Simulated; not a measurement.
**Ag2O: strain along the normal**

Ag2O (cuprite, Pn-3m, 18.575 Å³/atom at rest) under an equal strain ε in the (111) plane with the normal axis free, as in a coherent film. PBE in a plane-wave DFT program (PAW, default set), 420 eV, 7×7×7 Γ-centred mesh, Fermi-Dirac smearing 0.05 eV; ions are relaxed within the symmetry of each cell.

Here s stands for strain and y for normal strain.

```
strain (%)  normal strain (%)
----------  -----------------
-2.50                       ?
-1.00                    1.91
-0.50                    0.96
0.00                     0.00
0.50                    -0.97
1.00                    -1.92
```

Using a straight line, estimate the missing y at s = -2.50 from the other rows, showing the fit.

Means: s 0, y -0.004. About the means, the sum of products is -4.7950 and the sum of squares of s is 2.5000; the slope is their ratio. Least squares gives y = -0.004 - 1.9180·s. Residuals (row less fit): -0.004, 0.005, 0.004, -0.007, 0.002; standard error 0.006 (degrees of freedom: 3). The slope, -1.92 ± 0.00, is the elastic response of the normal axis. At the withheld row, y = -0.004 - 1.9180 × (-2.5) = 4.791%. The calculation gives 4.72%, 0.071% below the prediction (1.1 % of the range of y in the table). The row lies outside the fitted rows, so this is an extrapolation. From the scatter of the fitted rows alone, a prediction at this place has a standard error of 0.012%, so the miss is 5.9 times that.

One order more doesn't follow all runs of the series either: the slope changes along it. This level leaves no gap over 0.05 eV at strain -1.00, -0.50, 0.00, 0.50, 1.00, where the mesh may be coarse. The primitive cell can neither tilt nor turn polar against its symmetry, as such crystals can under strain. Rows are the converged runs of the series near zero and its far end; series whose fitted rows scatter by over a few per cent of the range, as at a crossing or softening among them, aren't shown in this form. Most that stay on the fit to the last digits aren't either.
